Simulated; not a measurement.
## Thickness series in TiC

Take TiC in the rock salt structure (space group Fm-3m, No. 225) as the base.

```
CELL_PARAMETERS angstrom
      0.00000     2.16652     2.16652
      2.16652     0.00000     2.16652
      2.16652     2.16652     0.00000
ATOMIC_POSITIONS crystal
  C  0.00000 0.00000 0.00000
  Ti 0.50000 0.50000 0.50000
```

Cartesian axes are those of the cell as printed.

Free-standing slabs (2 atom(s) a layer) normal to the z axis with 15 Å of vacuum; in-plane cell held at bulk.

The values are results of an electronic-structure code, PBE, PAW, cutoff 420 eV, no spin-orbit coupling, not measurements.

Notes on the quantities. excess energy per area of both faces: slab less bulk energy over the cell's area: twice a surface energy; uncertain by up to 0.2 J/m²; layer's space group: with vacuum.

| variant | thickness between the outermost nuclei | excess energy per area of both faces | shortest interatomic distance | layer's space group |
|---|---|---|---|---|
| base | – | – | 2.167 Å | – |
| 1 layer | – | – | 2.167 Å | P4/mmm (No. 123) |
| 2 layers | 2.16 Å | 3.5 J/m² | 2.096 Å | P4/nmm (No. 129) |
| 3 layers | 4.38 Å | 3.4 J/m² | 2.088 Å | P4/mmm (No. 123) |
| 4 layers | 6.58 Å | 3.3 J/m² | 2.085 Å | P4/nmm (No. 129) |
| 5 layers | 8.74 Å | 3.3 J/m² | … | P4/mmm (No. 123) |
| 6 layers | 10.91 Å | 3.2 J/m² | 2.077 Å | P4/nmm (No. 129) |
| 7 layers | 13.08 Å | 3.3 J/m² | 2.077 Å | P4/mmm (No. 123) |

Problem. Fill in the withheld entry from the trend.

Solution. 
- 5 layers, shortest interatomic distance: 2.081 Å

Slab and bulk use different k-meshes, which limits the precision of the excess energy. Whether these cells are dynamically stable was not tested. The final runs are not spin-polarised.
